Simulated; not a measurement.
# C axis length of tetragonal MgC₂ (P4₂/mnm, an acetylide with C₂ dumbbells) at several levels of theory

No measured value is used here.

```json
[
 {"level (code)": "LDA", "value (Å)": "4.840"},
 {"level (code)": "PBE", "value (Å)": "4.987"},
 {"level (code)": "PBEsol", "value (Å)": "4.910"},
 {"level (code)": "PBE-D3(BJ)", "value (Å)": "…"},
 {"level (code)": "PBE-D4", "value (Å)": "5.003"},
 {"level (code)": "r²SCAN", "value (Å)": "…"},
 {"level (code)": "r²SCAN-D4", "value (Å)": "4.959"},
 {"level (code)": "r²SCAN+rVV10", "value (Å)": "4.911"}
]
```

**Question.** Complete the blanks.

**Answer.** 
- PBE-D3(BJ), value (Å): 4.929
- r²SCAN, value (Å): 4.935

LDA, PBE, PBEsol, PBE-D3(BJ), PBE-D4, r²SCAN, r²SCAN-D4, r²SCAN+rVV10: the relaxation could not lower the start's symmetry, so the cell can be a saddle point above a distorted one. In the PBE-D4 run an interatomic distance lies near a switch of the D4 dispersion term (the model r²SCAN-D4 also uses), which can move the cell. The program's density-functional and Hartree–Fock values are scalar-relativistic unless marked +SOC, with PAW data made under PBE.
